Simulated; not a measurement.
The starting structures come from a database of crystals and need not be the phases stable at ambient conditions.

## Evanescent states of Cs$_{2}$NaBiF$_{6}$ (Fm-3m, not sure to be the ambient phase, 10 atoms a cell, 20.4 Å³ an atom, -2 GPa at this level) along the normal of (111)

The numbers are results of PBEsol (plane waves, PAW), not measurements.

No gap correction and no spin-orbit coupling; mid-gap values are interpolated between computed energies.

Energies count from the valence-band top; κ is the least over a 6×6 mesh across the current.

| E (eV) | κ (1/Å) | where |
|---|---|---|
| 0.12 | 0.235 | Γ |
| 0.34 | 0.334 | Γ |
| 0.57 | 0.399 | Γ |
| 0.81 | 0.449 | Γ |
| 1.03 | 0.489 | Γ |
| 1.26 | [?] | Γ |
| 1.50 | [?] | Γ |
| 1.73 | [?] | off Γ |
| 1.96 | [?] | off Γ |
| 2.19 | [?] | off Γ |
| 2.42 | [?] | off Γ |
| 2.65 | [?] | off Γ |
| 2.88 | [?] | off Γ |
| 3.10 | [?] | off Γ |
| 3.33 | [?] | off Γ |
| 3.56 | [?] | off Γ |
| 3.79 | 0.432 | off Γ |
| 4.03 | 0.401 | off Γ |
| 4.25 | 0.362 | off Γ |
| 4.49 | 0.313 | off Γ |
| 4.71 | 0.242 | off Γ |

Some entries are withheld; supply them.


- 1.26, κ (1/Å): 0.523
- 1.50, κ (1/Å): 0.552
- 1.73, κ (1/Å): 0.564
- 1.96, κ (1/Å): 0.559
- 2.19, κ (1/Å): 0.552
- 2.42, κ (1/Å): 0.542
- 2.65, κ (1/Å): 0.530
- 2.88, κ (1/Å): 0.517
- 3.10, κ (1/Å): 0.500
- 3.33, κ (1/Å): 0.481
- 3.56, κ (1/Å): 0.459
